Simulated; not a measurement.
Results of r²SCAN (PAW) for antifluorite Be2C.

Numerical settings: plane-wave cutoff 600 eV, 14×14×14 k mesh, scalar-relativistic PAW data made under PBE.

The cell has the measured lattice: a = 4.340 Å, b = 4.340 Å, c = 4.340 Å, α = 90.00°, β = 90.00°, γ = 90.00°.

Question: Give the computed Young modulus, polycrystal shear modulus (Hill average) and Voigt–Reuss–Hill bulk modulus.

Answer: 
* **Young modulus**: 505 GPa
* **polycrystal shear modulus (Hill average)**: 235 GPa
* **Voigt–Reuss–Hill bulk modulus**: 198 GPa

Note: the cell isn't this level's own, so it is under some stress, which shifts stiffness and frequencies.

Elastic constants are with the ions relaxed.

Static lattice: no zero-point or thermal effects.

It cost roughly 90 core-seconds of CPU time.
